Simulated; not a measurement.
Ta: strain along the normal

Ta (bcc, Im-3m, 18.305 Å³/atom at rest) under an equal strain ε in the (001) plane with the normal axis free, as in a coherent film. PBE in a plane-wave DFT program (PAW, default set), 420 eV, 28×28×28 Γ-centred mesh, Fermi-Dirac smearing 0.10 eV; ions are relaxed within the symmetry of each cell.

Here s stands for strain and y for normal strain.

| strain (%) | normal strain (%) |
|---|---|
| -3.00 | ? |
| -1.50 | 1.87 |
| -1.00 | 1.24 |
| -0.50 | 0.61 |
| 0.00 | 0.00 |
| 0.50 | -0.60 |
| 1.00 | -1.20 |
| 1.50 | -1.80 |

Problem. Using a straight line, estimate the missing y at s = -3.00 from the other rows, showing the fit.

Solution. Means: s 0, y 0.017. About the means, the sum of products is -8.5500 and the sum of squares of s is 7.0000; the slope is their ratio. Least squares gives y = 0.017 - 1.2214·s. Residuals (row less fit): 0.021, 0.002, -0.018, -0.017, -0.006, 0.004, 0.015; standard error 0.016 (degrees of freedom: 5). The slope, -1.22 ± 0.01, is the elastic response of the normal axis, −2C12/C11 for this plane. At the withheld row, y = 0.017 - 1.2214 × (-3.0) = 3.681%. The calculation gives 3.91%, 0.229% above the prediction (4.0 % of the range of y in the table). The row lies outside the fitted rows, so this is an extrapolation. From the scatter of the fitted rows alone, a prediction at this place has a standard error of 0.025%, so the miss is 9.2 times that.

One order more, fitted to all 13 runs of the series, follows each within 0.05, so the miss is the next term of a smooth law. In a metal these values are sensitive to mesh and smearing; energies are taken to zero smearing, stresses follow the free energy. Rows are the converged runs of the series near zero and its far end; series whose fitted rows scatter by over a few per cent of the range, as at a crossing or softening among them, aren't shown in this form. Most that stay on the fit to the last digits aren't either.
